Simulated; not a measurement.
Consider TlSe (space group I4/mcm, No. 140; a = 7.9444 Å, c = 6.9691 Å).

One thing is altered: a hydrostatic pressure of 0.3 GPa.

Levels (PAW): PBEsol (420 eV, no SOC); PBEsol+SOC (420 eV, with spin-orbit coupling).

The geometry is relaxed with PBEsol.

- PBEsol pressure: 0.3 GPa

With PBEsol+SOC at the same geometry, the pressure decreases by 0.4 GPa, from 0.3 GPa to -0.1 GPa.

Single points use the geometry relaxed with PBEsol. The spin-orbit shifts are approximate. Load acts through the strain it causes; cell and atoms are relaxed under it. Whether these cells are dynamically stable was not tested. The runs without spin-orbit coupling are not spin-polarised.
